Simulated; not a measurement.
```xyz
8
Lattice="3.0078 0.0000 0.0000 0.0000 3.0078 0.0000 0.0000 0.0000 8.6684" Properties=species:S:1:pos:R:3 pbc="T T T"
Mg     0.0000     0.0000     0.0132
O      1.5039     1.5039     0.0229
Mg     1.5039     1.5039     2.1539
O      0.0000     0.0000     2.1442
Ti     0.0000     0.0000     4.4193
N      1.5039     1.5039     4.3260
Ti     1.5039     1.5039     6.4162
N      0.0000     0.0000     6.5095
```

Computed with PBE (plane waves to 420 eV, PAW). Scalar-relativistic, without spin–orbit coupling; the runs are not spin-polarised. Its k-point mesh 12×12×5, Fermi–Dirac width 0.05 eV.

### Question
This cell holds two materials in layers. Name them.

### Answer
A (001) superlattice of 2 layers of MgO and 2 of TiN (both in the rock salt type), in-plane lattice that of MgO; the cell holds Mg2O2Ti2N2.
